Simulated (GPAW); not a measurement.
Short convergence ladders for Tl (P-3m1, 2 atoms in the cell)

```
Tl
1.0
    1.72481    -2.98746     0.00000
    1.72481     2.98746     0.00000
    0.00000     0.00000     5.50344
Tl
2
Direct
  0.33333   0.66667   0.25909
  0.66667   0.33333   0.75000
```

Base method: PBE, GPAW PAW datasets PBE (gpaw-data 1.0.1) (plane waves; GPAW).

Base settings: mode = pw; ecut = 550 eV; xc = PBE; kpts = 5 5 3; mesh shift (steps) = 0 0 0; occupations.name = methfessel-paxton; occupations.width = 0.1 eV; occupations.order = 0; nbands = -10; convergence.forces = 0.001 eV/Å.

The count of work is k-points × plane waves × bands × iterations; it is no time. Core times come from one kind of shared machine, to one figure; runs under 30 s give none.

**The k-point mesh**

The second cell is the first with its lattice scaled by 0.98.

Only quantities that move along the ladder and can be compared are tabulated.

| kpts | free energy less the last step's (meV/atom) | energy of the compressed cell less the first (meV/atom) | pressure (GPa) | largest difference of a force vector from the last step's (eV/Å) | count of work / last |
|---|---|---|---|---|---|
| 2 2 1 | 184.52 | 151.70 | 12.09 | 0.110 | 0.0064 |
| 3 3 2 | 345.72 | 46.91 | 2.97 | 0.054 | 0.021 |
| 4 4 3 | 69.10 | 56.16 | 3.87 | 0.022 | 0.027 |
| 5 5 3 | 9.78 | 49.81 | 3.20 | 0.055 | 0.028 |
| 6 6 4 | 11.73 | 47.38 | 3.01 | 0.012 | 0.077 |
| 8 8 4 | 50.91 | 55.33 | 3.73 | 0.010 | 0.17 |
| 16 16 9 | 0.00 | 49.20 | 3.18 | 0.000 | 1.0 |

Coarsest kpts that holds the energy of the compressed cell less the first within 2 meV/atom: not settled: the last two steps still differ by 6.1 meV/atom, over half the tolerance, so the ladder does not show it.

Coarsest kpts that holds the pressure within 1 GPa: not settled: the last two steps still differ by 0.55 GPa, over half the tolerance, so the ladder does not show it.

**The k-point mesh at a smearing width of 0.05 eV**

In this ladder: occupations.width = 0.05 eV.

The second cell is the first with its lattice scaled by 0.98.

Only quantities that move along the ladder and can be compared are tabulated.

| kpts | free energy less the last step's (meV/atom) | energy of the compressed cell less the first (meV/atom) | pressure (GPa) | largest difference of a force vector from the last step's (eV/Å) | count of work / last | core time / last (rough) |
|---|---|---|---|---|---|---|
| 4 4 2 | 59.46 | 71.64 | 5.11 | 0.036 | 0.014 | – |
| 6 6 3 | 20.64 | 46.95 | 2.94 | 0.036 | 0.023 | – |
| 8 8 5 | 16.91 | 51.81 | 3.41 | 0.012 | 0.057 | 0.06 |
| 12 12 7 | 2.70 | 48.58 | 3.10 | 0.019 | 0.18 | 0.2 |
| 15 15 8 | 1.28 | 48.83 | 3.14 | 0.003 | 0.34 | 0.2 |
| 21 21 12 | 0.00 | 48.86 | 3.14 | 0.000 | 1.0 | 1 |

Coarsest kpts that holds the forces within 0.01 eV/Å of the last step, with all finer ones: 15 15 8, at 0.34 of the last step's count of work and about 0.2 of the last step's time; the step before is off by 0.019 eV/Å.

State of the free energy at the end of the ladder: still drifting one way, by 2.7 meV/atom over the last two steps, so the last step is no safe reference.

Coarsest kpts that holds the pressure within 0.05 GPa of the last step, with all finer ones: 12 12 7, at 0.18 of the last step's count of work and about 0.2 of the last step's time; the step before is off by 0.27 GPa.

**The setting conv density**

In this ladder: convergence.forces = default. Moved along: convergence.energy, convergence.eigenstates.

The mesh stays at the base's, so the ladder's end is converged at best in this setting alone.

Only quantities that move along the ladder and can be compared are tabulated.

| convergence.density | pressure (GPa) | largest difference of a force vector from the last step's (eV/Å) |
|---|---|---|
| 0.01 e/electron | 3.15 | 0.212 |
| 0.001 e/electron | 3.53 | 0.190 |
| 0.0001 e/electron | 3.21 | 0.001 |
| 1e-06 e/electron | 3.22 | 0.000 |
| 1e-07 e/electron | 3.22 | 0.000 |

Coarsest convergence.density that holds the pressure within 0.05 GPa of the last step, with all finer ones: 0.0001 e/electron; the step before is off by 0.31 GPa.

Coarsest convergence.density that holds the forces within 0.005 eV/Å of the last step, with all finer ones: 0.0001 e/electron; the step before is off by 0.19 eV/Å.

On the base run: the starting cell has typed, rounded lattice constants, without a prior relaxation at this level. Its lattice was rescaled by up to half a per cent. One atom was moved a little off its site on purpose. In the base run, with a pressure of about 3 GPa the cell is away from its equilibrium volume at this level. Without a gap this mesh is coarse (it stands for a supercell whose shortest vector is 17 Å).
